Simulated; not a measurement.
Si interstitial in monoclinic HfO2 (start: void with 3O nearest, no. 1; 96-site cell, 2×2×2 shifted sampling). Computed with PBE, PAW (plane waves to 420 eV). Total energies of the localised charge states, counted from that of charge +3, and their image corrections (point charge with alignment); the host's valence-band maximum lies at 13.691 eV on the cells' energy zero and its gap is 4.04 eV.

```csv
charge,moment (μB),E − E(first) (eV),correction (eV)
+3,1.0,0.000,1.242
+2,not spin-polarised,15.899,0.663
+1,1.0,33.577,0.250
```

Problem. Derive the transition levels above the valence-band maximum and say which of them are thermodynamic.

Solution. A level is the Fermi energy at which two charges have equal formation energy: ε(q/q′) = [E(q′) + corr(q′) − E(q) − corr(q)] / (q − q′) − E_VBM.
ε(+3/+2) = [(15.899 + 0.663) − (0.000 + 1.242)] / 1 − 13.691 = 1.63 eV
ε(+2/+1) = [(33.577 + 0.250) − (15.899 + 0.663)] / 1 − 13.691 = 3.57 eV
Thermodynamic levels at least 0.1 eV inside the gap: (+3/+2) at 1.63 eV; (+2/+1) at 3.57 eV. Corrections reach 1.24 eV, so the outer levels may be off by several tenths of an eV. Charges with a result: +3, +2, +1. Others weren't obtained, and one of them could lie lower, also by skipping a charge. The geometries come from one start. Flagged in the runs: a host whose relaxation on this sampling wasn't shown to rest, a strain field that reaches the edge of the cell.
